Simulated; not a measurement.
For AlB2-type YSi₂ with every Si site filled (an idealised cell: the real AlB2-type yttrium silicide has Si vacancies, so its lattice parameters differ), PBE (PAW) gives:

```
Item                        Value
-------------------  ------------
lattice parameter a       4.102 Å
c axis length             3.958 Å
bulk modulus             82.3 GPa
cohesive energy      4.97 eV/atom
```

### Question
What does r²SCAN (plane waves, PAW) give for the same quantities?

### Answer

- lattice constant a: 4.068 Å (drops by 0.8 %)
- lattice parameter c: 3.999 Å (grows by 1.0 %)
- bulk modulus: 89.4 GPa (grows by 8.6 %)
- cohesive energy: 5.03 eV/atom (grows by 0.06 eV/atom)

Changes are worked out from the printed values.

Unless a cell is named, each level is at its own relaxed cell (PBE 19.23, r²SCAN 19.10 Å³/atom).

The crystal itself was run without spin with r²SCAN; a magnetic state was not tried in these runs.

Caveats: the bulk modulus is −V dP/dV from two relaxed cells at ±2 % in volume (PBE, r²SCAN); the relaxation could not lower the start's symmetry, so the cell can be a saddle point above a distorted one (PBE, r²SCAN). The program's density-functional and Hartree–Fock values are scalar-relativistic unless marked +SOC, with PAW data made under PBE.
